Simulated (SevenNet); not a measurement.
Antifluorite Li2Se

Level of theory: the machine-learned potential SevenNet-l3i5 (trained on PBE and PBE+U data).

Cell: relaxed at this level.

* **equilibrium lattice constant a**: 6.062 Å
* **equilibrium volume per atom**: 18.56 Å³/atom

Measured, for comparison: lattice constant a 6.002 Å, equilibrium volume per atom 18.02 Å³/atom (temperature not stated, no zero-point or thermal correction; as tabulated in Syrotyuk et al. (2015), arXiv:1510.06546). Computed (rounded) less measured: lattice constant a +1.0 %, equilibrium volume per atom +3.0 %.

A machine-learned potential is trained on density-functional data: it inherits that level's misses and adds fitting errors of its own.
